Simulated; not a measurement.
Si vacancy + 1 H in 4H silicon carbide: one set of geometries, relaxed with PBE, evaluated (PAW, plane waves to 420 eV, 500 eV under r2SCAN) with PBE, r2SCAN.

Cell and caveats: 96-site cell; 2×2×2 shifted k-points; start: the Si(h) site; 1 H on the vacancy's neighbours; total moment 1 μB at charges 0 and −2, and zero at charge −1, where opposed local moments remain (a broken-symmetry state, reached from a start at 2 μB); no states of higher total spin are compared, so the levels hold for these spin states only; charged states image-corrected; corrections pass 1 eV, so highly charged states may be off by several tenths; flagged in the runs: a host whose relaxation on this sampling wasn't shown to rest.

```tsv
quantity	PBE	r2SCAN
host gap (eV)	2.23	2.59
ε(0/−1) above the VBM (eV)	0.86	1.19
ε(−1/−2) above the VBM (eV)	1.54	1.79
neutral formation energy against H2 molecule in a box, silicon (eV)	5.71	5.65
largest moment on one atom at charge 0 (μB)	0.35	0.41
largest moment on one atom at charge −1 (μB)	0.33	0.40
largest moment on one atom at charge −2 (μB)	0.18	0.21
```

PBE narrows the gap by 0.36 eV against r2SCAN, the highest level run, and puts the levels 0.29 eV lower above the valence-band maximum on average.

The program is a code for electronic structure.
